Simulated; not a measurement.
## By hand: formation energy of BaP3 (C2/m) from the elements

This concerns the formation energy of BaP3 (C2/m) from the elements. Reaction: 3 P (black phosphorus) + Ba (bcc) → BaP3 (C2/m). A negative value means that the right-hand side lies lower. The value is per atom of the solid.

BaP3 (C2/m), 8 atoms in the cell; this is a cell from a database of computed structures that this text hasn't matched to a measured one. Conventional cell: a = 11.5388 Å, b = 7.6049 Å, c = 4.7275 Å, α = 90.00°, β = 113.03°, γ = 90.00°.

Setting: static, neutral cells (PAW) whose structures rest at the PBE+D3(BJ) level. The program runs with its default PAW set. Other levels take these structures. The lattices are those relaxed with PBE+D3(BJ), so at other levels the solids can be strained. The runs are scalar-relativistic, without spin-orbit coupling.

Total energies of the cells in eV, at zero smearing width. They compare only within one column; the weights balance every element.

```json
[
 {"cell": "BaP3 (C2/m)", "atoms": "8", "weight": "+1", "r2SCAN+D4": "-16491.45713"},
 {"cell": "P (black phosphorus)", "atoms": "4", "weight": "−3/2", "r2SCAN+D4": "-3037.10579"},
 {"cell": "Ba (bcc)", "atoms": "1", "weight": "−2", "r2SCAN+D4": "-5964.48163"}
]
```

r2SCAN+D4: (-16491.45713) − 3/2 × (-3037.10579) − 2 × (-5964.48163) = -6.835 eV; dividing by 8 atoms gives -0.85 eV/atom.

What follows from the r2SCAN+D4 value: A formula unit of BaP3 has 4 atoms, so it forms with -0.8544 × 4 = -3.418 eV, or -329.8 kJ/mol at 96.485 kJ/mol per eV.
